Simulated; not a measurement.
# Migration barriers: interstitial P in silicon, charge state -1

System: interstitial P in silicon (charge state -1). The numbers are results of HSE06, atoms relaxed with HSE06 at the PBE lattice, PAW (plane waves to 420 eV), not measurements.

216-site cell at the relaxed PBE lattice, the Γ point alone, smearing 0.01 eV, spin-restricted, no finite-size correction. Static, classical nuclei. The charge state is imposed; whether it is stable for some Fermi level was not computed. Sites that were not tried may lie lower.

| Route | Start site over the lowest site run (eV) | Hop (Å) | Forward barrier (eV) | Backward barrier (eV) | Neighbours at the start | Neighbours at the saddle | Saddle order |
|---|---|---|---|---|---|---|---|
| P moves alone to another site | 0.00 | 1.16 | 0.10 | 0.10 | 2 Si at 2.17, 2 Si at 2.59 Å | Si at 2.14, Si at 2.18, Si at 2.63 Å | not checked, on a symmetry element |

Paths come from climbing-image nudged elastic band runs. Only some of the routes found with PBE were run again as HSE06 bands, so lower ones may be missing here.  A band can be held on a symmetry element, so unchecked saddle points there may be too high.
